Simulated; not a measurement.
Results of RPBE (PAW) for chalcopyrite LiInTe₂.

Numerical settings: plane-wave cutoff 520 eV, 8×8×8 k mesh, Fermi–Dirac smearing 0.01 eV, scalar-relativistic PAW data made under PBE.

Energies at three volumes about the minimum:

| V (Å³/atom) | E − E_lowest (meV/atom) |
|---|---|
| 35.056 | 0.93 |
| 35.772 | 0.00 |
| 36.487 | 0.94 |

Problem. Fit a parabola by hand: where is the minimum, and what is the bulk modulus?

Solution. Slopes: (0.00 − 0.93)/(35.772 − 35.056) = -1.299 and (0.94 − 0.00)/(36.487 − 35.772) = 1.315 meV/Å³. Curvature E″ = 2 × (1.315 − (-1.299))/(36.487 − 35.056) = 3.653 meV/Å⁶. From the middle of the first interval, the slope vanishes at V0 = 35.4140 − (-1.299)/3.653 = 35.770 Å³/atom. B = V0 E″ = 35.770 × 3.653 meV/Å³ × 0.1602 GPa per meV/Å³ = 20.9 GPa. The full Birch–Murnaghan fit to all volumes gives V0 = 35.758 Å³/atom and B0 = 20.9 GPa.

Shape and atoms are relaxed at each volume.

Note: the cell is over a tenth larger than the published one: the level's own overestimate first of all, though another phase or state, or a fault of the published cell, is possible; the bulk modulus comes from volumes at which shape and atoms were relaxed.
